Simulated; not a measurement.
For WBr6 (R-3, No. 148; cell taken from a computed entry), PBE-D3(BJ) (plane waves, PAW) gives:

| Item | Result |
|---|---|
| lattice parameter a | 6.395 Å |
| c axis length | 17.490 Å |

Q: What does r²SCAN+rVV10 (PAW) give for the same quantities?

A: 
- lattice constant a: 6.382 Å (shrinks by 0.2 %)
- lattice parameter c: 17.476 Å (drops by 0.1 %)

Changes are worked out from the printed values.

Unless a cell is named, each level is at its own relaxed cell (PBE-D3(BJ) 29.50, r²SCAN+rVV10 29.35 Å³/atom).

Levels without +SOC leave out spin–orbit coupling, which shifts energies and cells of such heavy elements.

Caveats: the relaxation could not lower the start's symmetry, so the cell can be a saddle point above a distorted one (PBE-D3(BJ), r²SCAN+rVV10). The program's density-functional and Hartree–Fock values are scalar-relativistic unless marked +SOC, with PAW data made under PBE.
